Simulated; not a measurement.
We consider MgSe (P6₃mc, No. 186, 4 atoms in the cell; start mp-1018040; a measured phase of this formula has another space group), described by G0W0@PBEsol (plane waves, hard PAW, contour deformation, complete-basis limit).

Run with largest k mesh 6×6×2 (not extrapolated in the mesh).

Cell (relaxed with PBEsol):

```yaml
crystal:
  lattice:
    - [4.21886, 0.00000, 0.00000]
    - [-2.10943, 3.65364, 0.00000]
    - [0.00000, 0.00000, 6.78479]
  atoms:
    - { symbol: Mg, position: [0.66667, 0.33333, 0.49770] }
    - { symbol: Mg, position: [0.33333, 0.66667, 0.99770] }
    - { symbol: Se, position: [0.66667, 0.33333, 0.87730] }
    - { symbol: Se, position: [0.33333, 0.66667, 0.37730] }
```

Problem. Predict the band gap.

Solution. 
- band gap: 4.16 eV (direct)

Note: the gap holds a correction of +0.13 eV to the complete basis.

Spin–orbit coupling is not included.

Computed values are for the static lattice.

Cost on a shared machine: around 4 core-hours (rough).

A start named mp-… is a Materials Project structure, which need not be a measured phase.

The program is a quantum-chemistry and plane-wave code.
